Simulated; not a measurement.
BaF2, response to strain

The parent structure is BaF2 in the fluorite structure (space group Fm-3m, No. 225; a = 6.137 Å). Axes: x, y, z lie along the cube axes.

Strains are applied to the cell and any free atomic positions relax; under biaxial strain the out-of-plane vector relaxes too; under stress the whole cell relaxes.

The values are results of an electronic-structure code, PBEsol, PAW, cutoff 420 eV, scalar-relativistic without spin-orbit coupling, not measurements.

Notes on the quantities. energy relative to the base: free energy F; pressure: mean of the normal stresses, compression positive.

```tsv
case	shortest interatomic distance	smallest direct gap	energy relative to the base	pressure
base	2.658 Å	6.95 eV	0 meV/atom	0.00 GPa
biaxial strain −2.59 %, plane normal [001], relaxed out of plane	(withheld)	(withheld)	(withheld)	(withheld)
biaxial strain −1.43 %, plane normal [001], relaxed out of plane	2.644 Å	6.98 eV	+2.4 meV/atom	0.96 GPa
biaxial strain −1.16 %, plane normal [001], relaxed out of plane	2.647 Å	6.98 eV	+1.6 meV/atom	0.78 GPa
isotropic strain −2.75 %	2.584 Å	7.36 eV	+28 meV/atom	6.32 GPa
isotropic strain +0.85 %	2.680 Å	6.82 eV	+2.3 meV/atom	-1.48 GPa
isotropic strain +2.24 %	2.717 Å	6.63 eV	+15 meV/atom	-3.50 GPa
uniaxial stress, 8 GPa tension along z	2.704 Å	6.31 eV	+49 meV/atom	–
tensor shear ε_xz = −2.89 %	2.628 Å	6.94 eV	+5.2 meV/atom	0.08 GPa
uniaxial stress, 3 GPa compression along x	2.645 Å	6.84 eV	+8.2 meV/atom	–
```

Q: What belongs in the blanks?

A: 
- biaxial strain −2.59 %, plane normal [001], relaxed out of plane, shortest interatomic distance: 2.635 Å
- biaxial strain −2.59 %, plane normal [001], relaxed out of plane, smallest direct gap: 6.99 eV
- biaxial strain −2.59 %, plane normal [001], relaxed out of plane, energy relative to the base: +8.1 meV/atom
- biaxial strain −2.59 %, plane normal [001], relaxed out of plane, pressure: 1.76 GPa

Beyond what the load breaks, stability against distortions was not tested.
